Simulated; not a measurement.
## MgTe: pressure series

Take MgTe in the wurtzite structure (space group P6_3mc, No. 186; a = 4.6085 Å, c = 7.5007 Å) as the base.

Cell and atoms are relaxed at each pressure.

All numbers come from PBE/PAW, no spin-orbit coupling.

Notes on the quantities. band gap: an upper bound: an edge found on the path is not a true extremum; the base alone; enthalpy: H = E + PV relative to the base's energy.

```csv
change,band gap,density,enthalpy,shortest interatomic distance
base,2.37 eV,3.66 g/cm³,–,2.818 Å
pressure 4.5 GPa,2.86 eV,4.07 g/cm³,+0.92 eV/atom,2.719 Å
pressure 9 GPa,3.08 eV,4.39 g/cm³,+1.75 eV/atom,2.651 Å
pressure 15 GPa,2.81 eV,4.74 g/cm³,+2.79 eV/atom,2.583 Å
pressure 22.5 GPa,0.76 eV,5.37 g/cm³,+3.85 eV/atom,2.560 Å
pressure 30 GPa,0.75 eV,5.70 g/cm³,+4.92 eV/atom,2.512 Å
```

From pressure 22.5 GPa on, the axis ratios lie over 15 % from the base's, so the cell there is far from its starting form. With Te present, leaving out spin-orbit coupling can change the band edges. Load acts through the strain it causes; cell and atoms are relaxed under it. No phonon test of stability was made. Tetrahedral semiconductors of this kind turn to denser phases somewhere between about 1 and 50 GPa; those were not computed, so compressed cells here can lie past the real transition. Along this pressure series the structure jumps between pressure 15 GPa and pressure 22.5 GPa; cells beyond that are another form of it.
